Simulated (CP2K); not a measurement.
Worked example: self-consistent single point of ZnTe (F-43m, 2 atoms in the cell) in CP2K.

Level of theory: PBE, GPW, DZVP-MOLOPT-SR-GTH basis, GTH-PBE potentials (GTH_POTENTIALS) (CP2K).

The change in words: lattice scaled by 0.985; CUTOFF: 600 Ry → 360 Ry. Reference geometry:
```yaml
crystal:
  lattice:
    - [4.34376, 0.00000, 0.00000]
    - [2.17188, 3.76181, 0.00000]
    - [2.17188, 1.25394, 3.54667]
  atoms:
    - { symbol: Zn, position: [0.50000, 0.50000, 0.50000] }
    - { symbol: Te, position: [0.25000, 0.25000, 0.25000] }
```

Reference input (self-consistent single point, DFT PBE, GPW, DZVP-MOLOPT-SR-GTH basis, GTH-PBE potentials (GTH_POTENTIALS)): CUTOFF = 600 Ry; REL_CUTOFF = 50 Ry; KPOINTS/SCHEME = MONKHORST-PACK 8 8 8; GAMMA_CENTERED = T; XC_FUNCTIONAL = PBE; Zn/BASIS_SET = DZVP-MOLOPT-SR-GTH; Zn/POTENTIAL = GTH-PBE-q12; Te/BASIS_SET = DZVP-MOLOPT-SR-GTH; Te/POTENTIAL = GTH-PBE-q6; METHOD = GPW; EPS_DEFAULT = 1e-10; NGRIDS = 5. This run's input differs from it in these lines:

```diff
@@ -16,3 +16,3 @@
     &MGRID
-      CUTOFF 600
+      CUTOFF 360
       REL_CUTOFF 50
@@ -60,5 +60,5 @@
     &CELL
-      A 4.34376300 0.00000000 0.00000000
-      B 2.17188100 3.76180900 0.00000000
-      C 2.17188100 1.25393600 3.54666700
+      A 4.27860600 0.00000000 0.00000000
+      B 2.13930300 3.70538100 0.00000000
+      C 2.13930300 1.23512700 3.49346700
       PERIODIC XYZ
@@ -66,4 +66,4 @@
     &COORD
-      Zn       4.34376250     2.50787250     1.77333350
-      Te       2.17188125     1.25393625     0.88666675
+      Zn       4.27860600     2.47025400     1.74673350
+      Te       2.13930300     1.23512700     0.87336675
     &END COORD
```

Log, with long lists cut:

```
 SCF WAVEFUNCTION OPTIMIZATION

  Step     Update method      Time    Convergence         Total energy    Change
     1 NoMix/Diag. 0.30E+00      -     1.46008550       -68.8338532534 -6.88E+01
     2 Broy./Diag. 0.30E+00      -     0.03347334       -68.8857798992 -5.19E-02
     3 Broy./Diag. 0.30E+00      -     0.04925793       -68.7422403057  1.44E-01
     4 Broy./Diag. 0.30E+00      -     0.01892588       -68.6867127354  5.55E-02
     5 Broy./Diag. 0.30E+00      -     0.00249207       -68.7206709925 -3.40E-02
     6 Broy./Diag. 0.30E+00      -     0.00186934       -68.7251764309 -4.51E-03
     7 Broy./Diag. 0.30E+00      -     0.00016770       -68.7209104022  4.27E-03
     8 Broy./Diag. 0.30E+00      -     0.00035332       -68.7206743514  2.36E-04
     9 Broy./Diag. 0.30E+00      -     0.00003333       -68.7217283326 -1.05E-03
    10 Broy./Diag. 0.30E+00      -     0.00003969       -68.7220574190 -3.29E-04
    11 Broy./Diag. 0.30E+00      -     0.00000089       -68.7220588450 -1.43E-06
  *** SCF run converged in    11 steps ***

  Overlap energy of the core charge distribution:               0.00000000685615
  Self energy of the core charge distribution:                -97.31188111115264
  Core Hamiltonian energy:                                     29.07533446899352
  Hartree energy:                                              10.35279150611814
  Exchange-correlation energy:                                -10.83830371581000

  Total energy:                                               -68.72205884499483

 ENERGY| Total FORCE_EVAL ( QS ) energy [hartree]            -68.722050084660708

 FORCES| Atomic forces [hartree/bohr]
 FORCES|   Atom     x               y               z               |f|
 FORCES|      1 -7.28119768E-05 -4.20529751E-05 -2.97224821E-05   8.91821878E-05
   [... lines left out ...]

 STRESS| Analytical stress tensor [bar]
 STRESS|                        x                   y                   z
 STRESS|      x        4.11568445132E+04   5.73898701156E+02   4.05807987358E+02
 STRESS|      y        5.73898701156E+02   4.04942574781E+04   2.34265628476E+02
 STRESS|      z        4.05807987358E+02   2.34265628476E+02   4.03285055185E+04
 STRESS| 1/3 Trace                                             4.06598691699E+04
```

The run converged in 11 iterations. Against the reference run the free energy goes up by 20.9 meV/atom, the pressure goes from 1.49 to 4.07 GPa, the largest force goes from 0.000 to 0.005 eV/Å and the gap on the mesh goes from 1.251 to 1.486 eV. By symmetry the forces in this structure are zero at either volume, so the 0.005 eV/Å is noise of the coarser real-space grid, not an effect of the compression.

The starting cell comes from a database of computed structures (which also holds hypothetical and non-ambient phases and stackings), without a prior relaxation at this level. Its lattice was rescaled by a random factor within 2.5 % of one. For this run, on top of that: lattice scaled by 0.985. Spin-orbit coupling is off. Values carry the incompleteness of an atom-centred basis.

Cost on one core of a shared machine: roughly 70 s.
